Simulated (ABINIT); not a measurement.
Band structure of a sheet of CdI₂ (3 atoms in the cell).

```
CdI2
1.0
    4.24000     0.00000     0.00000
   -2.12000     3.67195     0.00000
    0.00000     0.00000    17.44736
Cd I
1 2
Direct
  0.00030   0.98927   0.50256
  0.33322   0.66715   0.59224
  0.66648   0.34358   0.40520
```

Method: PBE, PAW (JTH v2.0 PBE PAW) (plane waves; ABINIT).

Settings: pseudos = [Cd.GGA_PBE-JTH.xml, I.GGA_PBE-JTH.xml]; ecut = 20 Ha; pawecutdg = 40 Ha; pawxcdev = 0; ixc = 11; occopt = 3; tsmear = 0.00367493 Ha; ngkpt = 6 6 1; nshiftk = 1; shiftk = 0 0 0; potentials = JTH v2.0 PBE PAW; kptopt = 1; nstep = 50.

The starting cell was generated: these elements placed on a structure prototype, without a prior relaxation; it need not be a known phase or ordering of this composition. Its atoms were displaced at random. Spin-orbit coupling is off.

Q: Predict the gap along the standard path and the places of the band edges.

A: The gap along the path is 2.59 eV, from Γ to M; the smallest direct gap on it is 2.78 eV.

Levels in eV from the top of the valence band on the SCF mesh, bands 10 to 17:
```csv
point,10,11,12,13,14,15,16,17
Γ,-0.49,-0.48,-0.03,0.00,3.00,4.45,5.79,5.98
M,-1.60,-1.54,-0.42,-0.20,2.59,5.14,6.36,6.49
K,-2.42,-2.09,-0.60,-0.50,3.39,6.31,6.48,7.66
```
